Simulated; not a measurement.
Starting structure for the (210) surface of zinc-blende GaP in its 1x1 cell (cut with top plane P, bottom plane P), relaxed from an ideal cut (the real face may reconstruct), outermost plane spacing 0.62 Å in the ideal cut (one of several cuts of this face), with 1 P a cell over the bulk's ratio.

```yaml
crystal:
  lattice:
    - [5.50727, 0.00000, 0.00000]
    - [-2.75363, 6.15731, 0.00000]
    - [0.00000, 0.00000, 27.50000]
  atoms:
    - { symbol: P, position: [0.40000, 0.30000, 0.29849] }
    - { symbol: Ga, position: [0.30000, 0.60000, 0.32088] }
    - { symbol: P, position: [0.70000, 0.90000, 0.34327] }
    - { symbol: Ga, position: [0.60000, 0.20000, 0.36566] }
    - { symbol: P, position: [0.00000, 0.50000, 0.38805] }
    - { symbol: Ga, position: [0.90000, 0.80000, 0.41044] }
    - { symbol: P, position: [0.30000, 0.10000, 0.43283] }
    - { symbol: Ga, position: [0.20000, 0.40000, 0.45522] }
    - { symbol: P, position: [0.60000, 0.70000, 0.47761] }
    - { symbol: Ga, position: [0.50000, 0.00000, 0.50000] }
    - { symbol: P, position: [0.90000, 0.30000, 0.52239] }
    - { symbol: Ga, position: [0.80000, 0.60000, 0.54478] }
    - { symbol: P, position: [0.20000, 0.90000, 0.56717] }
    - { symbol: Ga, position: [0.10000, 0.20000, 0.58956] }
    - { symbol: P, position: [0.50000, 0.50000, 0.61195] }
    - { symbol: Ga, position: [0.40000, 0.80000, 0.63434] }
    - { symbol: P, position: [0.80000, 0.10000, 0.65673] }
    - { symbol: Ga, position: [0.70000, 0.40000, 0.67912] }
    - { symbol: P, position: [0.10000, 0.70000, 0.70151] }
```

All values below come from PBE (plane waves to 420 eV, PAW).

Slab: 19 atoms, Ga9P10, 11.1 Å thick at the start; k 5x4x1, smearing 0.025 eV, dipole-corrected; all atoms relaxed; no symmetry held; spin-polarised from one start with parallel moments (other orders not tried), no spin-orbit, no U.

Which atoms move most when this structure relaxes, how far, and what energy is gained?

the energy falls by 2.00 eV; 2 P–P bonds formed. The run ends with a moment of 0.0 μB a cell. Moves over a fifth of the largest (Å, atoms counted from 1):

| atom | Δx | Δy | Δz |
|---|---|---|---|
| P19 | -0.69 | 0.88 | -0.14 |
| P1 | -0.69 | -0.88 | 0.14 |
| Ga18 | 0.38 | 0.46 | -0.28 |
| Ga2 | 0.37 | -0.45 | 0.27 |
| P3 | 0.39 | 0.30 | -0.15 |
| P17 | 0.39 | -0.31 | 0.15 |

Path of the relaxation:

```
step  E − E_final (eV)
----  ----------------
1                2.004
3                0.627
5                0.337
7                0.270
8                0.253
10               0.077
14               0.002
16               0.000
```
